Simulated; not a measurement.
# AlAs: response to strain

The reference is AlAs in the zinc blende structure (space group F-43m, No. 216; a = 5.7281 Å). Axes: x, y, z lie along the cube axes.

Strains are applied to the cell and any free atomic positions relax; under biaxial strain the out-of-plane vector relaxes too.

Computed with PBE, without spin-orbit coupling, earlier PAW set.

Notes on the quantities. energy relative to the base: free energy F.

| variant | gap character | band gap | energy relative to the base | shortest interatomic distance |
|---|---|---|---|---|
| base | indirect, Γ → X | 1.50 eV | 0 meV/atom | 2.480 Å |
| biaxial strain −4.90 %, plane normal [001], relaxed out of plane | indirect, Γ → X | 1.08 eV | +42 meV/atom | 2.438 Å |
| biaxial strain −4.02 %, plane normal [001], relaxed out of plane | indirect, Γ → X | 1.16 eV | +27 meV/atom | 2.446 Å |
| biaxial strain +0.38 %, plane normal [001], relaxed out of plane | indirect, Γ → M | 1.47 eV | +0.2 meV/atom | 2.484 Å |
| biaxial strain +1.21 %, plane normal [001], relaxed out of plane | indirect, Γ → M | 1.38 eV | +2.2 meV/atom | 2.491 Å |
| biaxial strain +1.66 %, plane normal [001], relaxed out of plane | indirect, Γ → M | 1.34 eV | +4.1 meV/atom | 2.495 Å |
| biaxial strain −4.64 %, plane normal [111], relaxed out of plane | indirect, Γ → F | 1.00 eV | +52 meV/atom | 2.413 Å |
| isotropic strain +2.38 % | direct at Γ | 1.25 eV | +23 meV/atom | 2.539 Å |
| tensor shear ε_xz = −3.35 % | indirect, Γ → X | 1.01 eV | +17 meV/atom | 2.458 Å |
| tensor shear ε_xz = +0.79 % | indirect, Γ → X | 1.43 eV | +0.9 meV/atom | 2.475 Å |

Gaps are read on the SCF mesh and a high-symmetry path. Stability against distortions was not tested. Labels are those of the standard path for the cell's own space group.
